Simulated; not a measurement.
**Several settings converged on NiTe (P6_3/mmc, 4 atoms in the cell)**

```yaml
crystal:
  lattice:
    - [3.97039, 0.00000, 0.00000]
    - [-1.98519, 3.43846, 0.00000]
    - [0.00000, 0.00000, 5.26709]
  atoms:
    - { symbol: Ni, position: [0.00000, 0.00000, 0.00000] }
    - { symbol: Ni, position: [0.00000, 0.00000, 0.50000] }
    - { symbol: Te, position: [0.33333, 0.66667, 0.25000] }
    - { symbol: Te, position: [0.66667, 0.33333, 0.75000] }
```

Base method: LDA (PW92), default PAW files made with PBE (plane waves).

Base settings: basis.ecutwfc = 420 eV; kpoints.mp_grid.grid = 10 10 6; hamiltonian.xc = lda; hamiltonian.pseudopotentials = {kind: paw} (the program's default PAW files); scf.occupations.method = gaussian; scf.occupations.width = 0.1 eV.

Core times come from one kind of shared machine, to one figure; runs under 30 s give none.

**Zone-centre phonons against the cutoff**

In this ladder: phonons.method = dfpt.

The mesh stays at the base's, so the ladder's end is converged at best in this setting alone.

Frequencies are those of the unrelaxed cell, without the LO-TO term of polar crystals.

Only quantities that move along the ladder and can be compared are tabulated.

| basis.ecutwfc | highest zone-centre frequency (cm⁻¹) | lowest optical frequency (cm⁻¹) | core time / last (rough) |
|---|---|---|---|
| 210 eV | 172.8 | 108.2 | 0.1 |
| 250 eV | 154.6 | -24.9 | 0.2 |
| 295 eV | 202.4 | 98.8 | 0.2 |
| 420 eV | 186.3 | 90.8 | 0.2 |
| 630 eV | 186.2 | 90.9 | 1 |

Coarsest basis.ecutwfc that holds the lowest optical frequency within 5 cm⁻¹ of the last step, with all finer ones: 420 eV, at about 0.2 of the last step's time; the step before is off by 7.9 cm⁻¹.

Coarsest basis.ecutwfc that holds the highest zone-centre frequency within 5 cm⁻¹ of the last step, with all finer ones: 420 eV, at about 0.2 of the last step's time; the step before is off by 16 cm⁻¹.

**Zone-centre phonons against the mesh**

In this ladder: phonons.method = dfpt.

Frequencies are those of the unrelaxed cell, without the LO-TO term of polar crystals.

Only quantities that move along the ladder and can be compared are tabulated.

| kpoints.mp_grid.grid | highest zone-centre frequency (cm⁻¹) | lowest optical frequency (cm⁻¹) | core time / last (rough) |
|---|---|---|---|
| 3 3 2 | 174.0 | 85.0 | – |
| 5 5 3 | 187.0 | 86.1 | 0.03 |
| 7 7 5 | 179.7 | 94.6 | 0.09 |
| 14 14 9 | 182.8 | 92.1 | 1 |

Coarsest kpoints.mp_grid.grid that holds the highest zone-centre frequency within 5 cm⁻¹: not settled: the last two steps still differ by 3.1 cm⁻¹, over half the tolerance, so the ladder does not show it.

Coarsest kpoints.mp_grid.grid that holds the lowest optical frequency within 5 cm⁻¹ of the last step, with all finer ones: 7 7 5, at about 0.09 of the last step's time; the step before is off by 6.0 cm⁻¹.

On the base run: the starting cell comes from a database of computed structures (which also holds hypothetical and non-ambient phases and stackings), without a prior relaxation at this level. Its lattice was rescaled by up to half a per cent. Spin polarisation is off, so a magnetic state, if there is one, cannot be reached. In the base run, with a pressure of about -5 GPa the cell is away from its equilibrium volume at this level.

Keys are those of the program.
